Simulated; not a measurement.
## O on the 1x1 (101) surface of anatase TiO2 (cut with top plane O), one in a 2x1 cell, started at the site 'top O #2'

Computed with r2SCAN, at the PBE geometry and the start's symmetry (plane waves to 500 eV, PAW).

Set-up: 37 atoms, 9.4 Å thick at the start under the adsorbate (thin: gaps and levels are the slab's own); mesh 3x4x1; 0.01 eV smearing; dipole correction on; single point; no symmetry held, on the structure that PBE left; spin-polarised, no spin-orbit, no U, no dispersion correction. The starting moment vanished. The program's check for a lower electronic state was not made. At the end it is bonded to O + 3 Ti. In PBE this state lies 0.04 eV over the lowest of the starts that converged ('top O', where the adsorbate paired with a surface O atom).

- energy of the end state, in which the adsorbate paired with a surface O atom, against ½ O2(g) at the same level = 0.88 eV
- gap of the slab on its k-mesh = 2.86 eV
- highest filled level below the top vacuum level = 7.95 eV
- change of the step from the bottom to the top vacuum level, against the clean slab = 0.19 eV
- height of the binding atom over the mean of the host atoms within 0.3 Å of the top one = -0.040 Å
- magnetic moment of the cell = 0.00 μB
- cost = very roughly 24 core-minutes

A negative adsorption energy means that the adsorbate is more stable on the surface than in its reference.
